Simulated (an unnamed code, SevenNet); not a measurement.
# How the equilibrium lattice constant a of Li2O2 (P6₃/mmc, No. 194) moves with the method

No measured value is used here.

```json
[
 {"level (code)": "SevenNet-0 (SevenNet)", "value (Å)": "3.178"},
 {"level (code)": "LDA (unnamed code)", "value (Å)": "3.060"},
 {"level (code)": "PBE (unnamed code)", "value (Å)": "3.161"},
 {"level (code)": "PBE-D3(BJ) (unnamed code)", "value (Å)": "(withheld)"},
 {"level (code)": "PBE-D4 (unnamed code)", "value (Å)": "3.135"},
 {"level (code)": "r²SCAN (unnamed code)", "value (Å)": "3.112"},
 {"level (code)": "r²SCAN+rVV10 (unnamed code)", "value (Å)": "(withheld)"}
]
```

Q: Complete the blanks.

A: 
- PBE-D3(BJ) (unnamed code), value (Å): 3.107
- r²SCAN+rVV10 (unnamed code), value (Å): 3.101

SevenNet-0, LDA, PBE, PBE-D3(BJ), PBE-D4, r²SCAN, r²SCAN+rVV10: the relaxation could not lower the start's symmetry, so the cell can be a saddle point above a distorted one. The unnamed code's density-functional and Hartree–Fock values are scalar-relativistic unless marked +SOC, with PAW data made under PBE.

Machine-learned potentials (SevenNet-0) are trained on DFT data, which may include these solids.
